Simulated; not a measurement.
**How the smallest direct gap on the k points sampled of LaAlO3 (R-3c, No. 167; start mp-2920; cell taken from a computed entry) moves with the method**

No measured value is used here.

```
level (code)         value (eV)
-------------------  ----------
LDA               3.97
PBE+SOC           4.03
PBEsol            3.96
r²SCAN+SOC         ___
HSE06+SOC         5.51
```

Q: Some entries are withheld; supply them.

A: 
- r²SCAN+SOC, value (eV): 4.55

Computed values are for a static lattice. Levels without +SOC have no spin–orbit coupling; where heavier elements are present it shifts gaps, mostly down, and can invert bands.  Values are at the PBEsol cell. Cutoffs and k meshes differ between the levels. The program's density-functional and Hartree–Fock values are scalar-relativistic unless marked +SOC, with PAW data made under PBE.

A start named mp-… is a Materials Project structure, which need not be a measured phase.
